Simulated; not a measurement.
Arrangements of (Ga,In)P (zinc blende start, 32 atoms, Ga 0.500, In 0.500; order 0 is random in that shell of cations, negative favours unlike neighbours, positive like ones; enthalpies are per cation site; against end members of that type):

A. P1 cell, first-shell order 0.00, second-shell -0.33
B. P-4m2 cell, first-shell order -0.33, second-shell 1.00 (alternating Ga and In layers)
C. P1 cell, first-shell order -0.04, second-shell -0.17

The numbers are results of PBE (plane waves to 420 eV, PAW), not measurements. No spin–orbit coupling; PBE gaps are too small against experiment.

Order them by mixing enthalpy, lowest first.

A (36 meV/site), C (38 meV/site), B (50 meV/site)
